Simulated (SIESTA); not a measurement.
**Sensitivity of a calculation on Hf6CoBi2 (P-62m, 9 atoms in the cell) to its settings**

```cif
data_Bi2CoHf6
_chemical_formula_sum 'Hf6 Co1 Bi2'
_space_group_name_H-M_alt 'P-62m'
_space_group_IT_number 189
_space_group_name_Hall 'P -6 -2'
_cell_length_a 7.80256
_cell_length_b 7.80256
_cell_length_c 3.61419
_cell_angle_alpha 90.000
_cell_angle_beta 90.000
_cell_angle_gamma 120.000
loop_
_atom_site_label
_atom_site_type_symbol
_atom_site_symmetry_multiplicity
_atom_site_Wyckoff_symbol
_atom_site_fract_x
_atom_site_fract_y
_atom_site_fract_z
_atom_site_occupancy
Hf1 Hf 3 g 0.38856 0.38856 0.50000 1
Hf2 Hf 3 f 0.00000 0.23339 0.00000 1
Co1 Co 1 b 0.00000 0.00000 0.50000 1
Bi1 Bi 2 c 0.33333 0.66667 0.00000 1
```

Base run A: LDA PW92, numerical atomic orbitals TZP, PseudoDojo LDA standard norm-conserving potentials (rewritten from UPF to PSML) (SIESTA), self-consistent single point.

Its settings: XC.functional = LDA; XC.authors = PW92; potentials = PseudoDojo LDA standard; PAO.BasisSize = TZP; PAO.EnergyShift = 0.005 Ry; MeshCutoff = 350 Ry; kgrid.MonkhorstPack = 3 3 6; OccupationFunction = FD; ElectronicTemperature = 50 meV; MaxSCFIterations = 150; SCF.Mixer.Method = Pulay; SCF.Mixer.Weight = 0.2; SCF.Mixer.History = 6; SCF.DM.Tolerance = 1.0E-04.

The starting cell comes from a database of computed structures (which also holds hypothetical and non-ambient phases and stackings), without a prior relaxation at this level. Spin polarisation is off. Values carry the incompleteness of an atom-centred basis. In the base run, with a pressure of about -7 GPa the cell is away from its equilibrium volume at this level.

ΔF is the free energy per atom less that of run A. A dash stands where there is no value to compare (another energy zero or no entropy term, no result, no spin, no clean gap, or a mesh too coarse for one). Absolute energies have different zeros for different potentials, functionals, Hubbard and dispersion terms and are not compared across them.

Runs:
- B: lattice scaled by 1.015
- C: MeshCutoff: 350 Ry → 140 Ry
- D: PAO.BasisSize: TZP → SZP
- E: MaxSCFIterations: 150 → 300; SCF.Mixer.Weight: 0.2 → 0.3
- F: MeshCutoff: 350 Ry → 200 Ry

```json
[
 {"run": "A", "ΔF (meV/atom)": "0.00", "pressure (GPa)": "-6.82", "largest force (eV/Å)": "0.282", "basis size": "219"},
 {"run": "B", "ΔF (meV/atom)": "56.0", "pressure (GPa)": "-11.53", "largest force (eV/Å)": "0.538", "basis size": "219"},
 {"run": "C", "ΔF (meV/atom)": "-0.07", "pressure (GPa)": "-6.79", "largest force (eV/Å)": "0.281", "basis size": "219"},
 {"run": "D", "ΔF (meV/atom)": "–", "pressure (GPa)": "-5.98", "largest force (eV/Å)": "0.255", "basis size": "119"},
 {"run": "E", "ΔF (meV/atom)": "0.00", "pressure (GPa)": "-6.82", "largest force (eV/Å)": "0.282", "basis size": "219"},
 {"run": "F", "ΔF (meV/atom)": "0.02", "pressure (GPa)": "-6.80", "largest force (eV/Å)": "0.282", "basis size": "219"}
]
```

Run D against A: The pressure goes from -6.82 to -5.98 GPa and the largest force goes from 0.282 to 0.255 eV/Å.

Run B against A: The free energy goes up by 56.0 meV/atom, the pressure goes from -6.82 to -11.53 GPa and the largest force goes from 0.282 to 0.538 eV/Å.
